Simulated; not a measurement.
The parent structure is SnO (space group P4/nmm, No. 129; a = 3.769 Å, c = 4.557 Å; layered, stacked along the Cartesian z axis; relaxed with 0.1 eV smearing). Axes: x, y, z lie along a, b, c of the conventional cell.

All numbers come from PBEsol-D3(BJ), no spin-orbit coupling.

Base values:

The shortest interatomic distance comes out as 2.211 Å and the pressure is 0.0 GPa.

Perturbation: compressive biaxial strain of 2.40 % in the plane normal to [001], as in epitaxy on a mismatched substrate; the out-of-plane cell vector and the atoms relax.

Task: How does this affect the shortest interatomic distance and pressure?

Result: The shortest interatomic distance falls by 0.021 Å to 2.190 Å; the pressure (mean of the normal stresses, compression positive) goes from zero to 3.2 GPa.

Stability against distortions was not tested. The final runs are not spin-polarised.
